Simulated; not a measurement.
We consider cubic perovskite PbTiO3 (cubic high-temperature phase), described by RPBE (PAW).

Numerical settings: plane-wave cutoff 520 eV, 8×8×8 k mesh, Fermi–Dirac smearing 0.01 eV, no spin polarisation, scalar-relativistic PAW data made under PBE.

The volume scan:

```
V (Å³/atom)  E − E_lowest (meV/atom)
-----------  -----------------------
12.034                         25.66
12.290                         10.97
12.546                          2.64
12.802                          0.00
13.058                          2.45
13.314                          9.47
13.570                         20.58
```

**Question.** Estimate the bulk modulus and its pressure derivative from these points.

**Answer.** V0 = 12.802 Å³/atom, B0 = 159 GPa, B′ = 4.5 (fit to the energies at full precision).

Measured, for comparison: equilibrium volume per atom 12.14 Å³/atom (0 K, cubic phase extrapolated to 0 K; as tabulated in Bilc et al. (2008), arXiv:0805.0753). Computed (rounded) less measured: equilibrium volume per atom +5.4 %.

Note: the relaxation could not lower the start's symmetry, so the cell can be a saddle point above a distorted one.

Spin–orbit coupling is not included; it can shift volumes and moduli of such heavy elements.

Computed values are for the static lattice.
